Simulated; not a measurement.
An input (PBEsol (PAW, no spin-orbit coupling), earlier PAW set):

Input:
```yaml
crystal:
  lattice:
    - [2.860144293, 0, 0]
    - [-1.4300721465, 2.4019058005, 0]
    - [0, 0, 4.7118533051]
  atoms:
    - { symbol: Ag, position: [0.3333333333, 0.6666666667, 0.25] }
    - { symbol: Ag, position: [0.6666666667, 0.3333333333, 0.75] }
basis: { ecutwfc: 420, ecutrho_ratio: 4, xc_grid: 2, fft_grid_basis: typed }
kpoints: { mp_grid: { grid: [23, 23, 12] } }
hamiltonian:
  xc: pbesol
  dispersion: none
  pseudopotentials: { paw: { folder: ./paw }, kind: paw }
scf: { occupations: { method: fermi_dirac, width: 0.1 }, convergence: { dr2_threshold: 0.0000000002 } }
relax: { f_tol: 0.005, max_steps: 50 }
output: { forces: true, stress: true }
checkpoint: { write: state.ck, write_every: 1000 }
```

Question: Which symmetry and how many k-points will the program report, and about how many plane waves at Γ?

Answer: Space group Cmcm (ITA 63) with 8 operations, k-points 1008 of 6348, and 631 plane waves at Γ.

Question: And the final pressure?

Answer: 4.06 GPa (compression positive).

The cells carry an imposed strain or load. Whether these cells are dynamically stable was not tested. The cell was made from Ag in the hcp (Mg type) structure (space group P6_3/mmc, No. 194) by this change: uniaxial strain ε_yy = −3.03 %. This is not the structure that Ag has at room temperature and ambient pressure.
